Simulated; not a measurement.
Take GaCuSe2 in the chalcopyrite structure (space group I-42d, No. 122; a = 5.570 Å, c = 11.075 Å) as the base. Axes: x, y, z lie along a, b, c of the conventional cell.

Computed with PBEsol (PAW, no spin-orbit coupling).

Base values:

| Quantity | Value |
|---|---|
| Valence-band top at Γ | 0.00, -0.09, -0.09 eV |
| Band gap | 0.12 eV |

Modification: the cell is compressed by 0.75 % along x with no lateral relaxation, atoms relaxed at fixed cell.

### Question
What happens to the valence-band top at Γ?

### Answer
The valence-band top at Γ (three highest levels, from the VBM) changes from 0.00, -0.09, -0.09 eV to 0.00, -0.07, -0.09 eV.

### Question
Estimate the effect on the energy relative to the base.

### Answer
The energy grows by 0.4 meV/atom.

### Question
Predict the new band gap.

### Answer
The band gap goes up by 0.04 eV to 0.16 eV.

### Question
What does the calculation give for the stress after the change?

### Answer
The stress (xx, yy, zz, yz, xz, xy; compression positive) amounts to (0.73, 0.44, 0.45, 0.00, 0.00, 0.00) GPa.

The cells carry an imposed strain or load. No phonon test of stability was made. The final runs are not spin-polarised. The zero or small gap of GaCuSe2 can change with the level of theory.
